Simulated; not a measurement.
# CsSnI3: energy against volume

CsSnI3 (cubic perovskite, Pm-3m, 43.862 Å³/atom at rest, cube axes along x, y and z) under an equal strain ε along all three axes. LDA in a plane-wave DFT program (PAW, default set), 420 eV, 8×8×8 Γ-centred mesh, Fermi-Dirac smearing 0.05 eV; ions are relaxed within the symmetry of each cell.

Here V stands for volume and E for E less E0.

| volume (Å³/atom) | E less E0 (meV/atom) | pressure (GPa) |
|---|---|---|
| 41.536 | 9.11 | 1.32 |
| 42.302 | 3.96 | 0.84 |
| 43.078 | 0.97 | 0.40 |
| 43.862 | 0.00 | 0.00 |
| 44.657 | 0.91 | -0.36 |
| 45.460 | 3.57 | -0.69 |
| 46.274 | 7.85 | -0.99 |
| 47.930 | ? | ? |

Problem. Using the third-order Birch-Murnaghan form, a cubic in V^(-2/3), estimate the missing E at V = 47.930 from the other rows, showing the fit.

Solution. With u = V^(-2/3) - 0.0804, the rows have u = 0.0029778, 0.0019682, 0.0009760, 0.0000034, -0.0009537, -0.0018920, -0.0028154. Least squares gives E = 0.002 + 1.7·u + 1008308·u² + 6176263·u³. Residuals (row less fit): -0.001, 0.002, 0.000, -0.002, -0.002, 0.004, -0.002; standard error 0.003 (degrees of freedom: 3). Its minimum lies at u = -0.0000008, so V0 = (0.0803992)^(-3/2) = 43.87. There d²E/du² = 2017000 and d³E/du³ = 3.706e7, so B0 = (4/9) × 43.87^(-7/3) × 2017000 × 0.160218 = 21.2 GPa (the last factor turns the table's units into GPa). At the withheld row, u = -0.0046129, so E = 0.002 + 1.7 × (-0.0046129) + 1008308 × (-0.0046129)² + 6176263 × (-0.0046129)³ = 20.844 meV/atom. The calculation gives 20.90 meV/atom, 0.056 meV/atom above the prediction (0.3 % of the range of E in the table). The row lies outside the fitted rows, so this is an extrapolation. The fitted rows scatter only by rounding.

This level leaves no gap over 0.05 eV at linear strains ε of -1.80, -1.20, -0.60, 0.00 and 0.60 %, where the mesh may be coarse. The primitive cell can neither tilt nor turn polar against its symmetry, as such crystals can under strain. Other structures, which can take over under pressure, weren't tried. CsSnI3 is here the ideal cubic form; the compound distorts at low or room temperature. Rows are the converged runs of the series near zero and its far end; series whose fitted rows scatter by over a few per cent of the range, as at a crossing or softening among them, aren't shown in this form.
